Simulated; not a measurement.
A 62-atom cell of Ti vacancy + Al vacancy in Al3Ti (I4/mmm), charge 0, off equilibrium (a step of a relaxation). Calculation: PBE, PAW (plane waves to 420 eV). 3×3×4 shifted k-points, no spin polarisation. The relaxation began from host sites. No random moves were made, so the site's symmetry is held.

```
62
Lattice="7.692 7.692 0.000 -7.692 7.692 0.000 0.000 0.000 8.621" Properties=species:S:1:pos:R:3 pbc="T T T"
Ti    -1.923     1.923     4.311
Ti     1.923     1.923     4.311
Ti     0.000     3.846     0.000
Al     0.000     0.000     4.311
Al    -1.923     1.923     0.000
Al     0.000     1.923     6.466
Al    -1.923     3.846     2.155
Al    -1.923     3.846     6.466
Al     1.923     1.923     0.000
Al     0.000     3.846     4.311
Al     1.923     3.846     2.155
Al     1.923     3.846     6.466
Al     0.000     5.769     2.155
Al     0.000     5.769     6.466
Ti    -3.846     3.846     0.000
Ti    -5.769     5.769     4.311
Ti    -1.923     5.769     4.311
Ti    -3.846     7.692     0.000
Al    -3.846     3.846     4.311
Al    -5.769     5.769     0.000
Al    -3.846     5.769     2.155
Al    -3.846     5.769     6.466
Al    -5.769     7.692     2.155
Al    -5.769     7.692     6.466
Al    -1.923     5.769     0.000
Al    -3.846     7.692     4.311
Al    -1.923     7.692     2.155
Al    -1.923     7.692     6.466
Al    -3.846     9.614     2.155
Al    -3.846     9.614     6.466
Ti     3.846     3.846     0.000
Ti     1.923     5.769     4.311
Ti     5.769     5.769     4.311
Ti     3.846     7.692     0.000
Al     3.846     3.846     4.311
Al     1.923     5.769     0.000
Al     3.846     5.769     2.155
Al     3.846     5.769     6.466
Al     1.923     7.692     2.155
Al     1.923     7.692     6.466
Al     5.769     5.769     0.000
Al     3.846     7.692     4.311
Al     5.769     7.692     2.155
Al     5.769     7.692     6.466
Al     3.846     9.614     2.155
Al     3.846     9.614     6.466
Ti     0.000     7.692     0.000
Ti    -1.923     9.614     4.311
Ti     1.923     9.614     4.311
Ti     0.000    11.537     0.000
Al     0.000     7.692     4.311
Al    -1.923     9.614     0.000
Al     0.000     9.614     2.155
Al     0.000     9.614     6.466
Al    -1.923    11.537     2.155
Al    -1.923    11.537     6.466
Al     1.923     9.614     0.000
Al     0.000    11.537     4.311
Al     1.923    11.537     2.155
Al     1.923    11.537     6.466
Al     0.000    13.460     2.155
Al     0.000    13.460     6.466
```

Q: Which atoms (counted from 1) feel the largest forces, and how much energy is released by the end of this relaxation?

A: 
```csv
atom,Fx,Fy,Fz,size (eV/Å)
Al20,-0.45,0.47,0.02,0.65
Al41,0.45,0.47,0.02,0.65
Al9,-0.35,-0.47,0.06,0.59
Al5,0.35,-0.47,0.06,0.59
Ti3,0.00,0.43,-0.02,0.44
Al61,0.00,-0.35,-0.04,0.35
```
Relaxation lowers the energy by 0.30 eV.
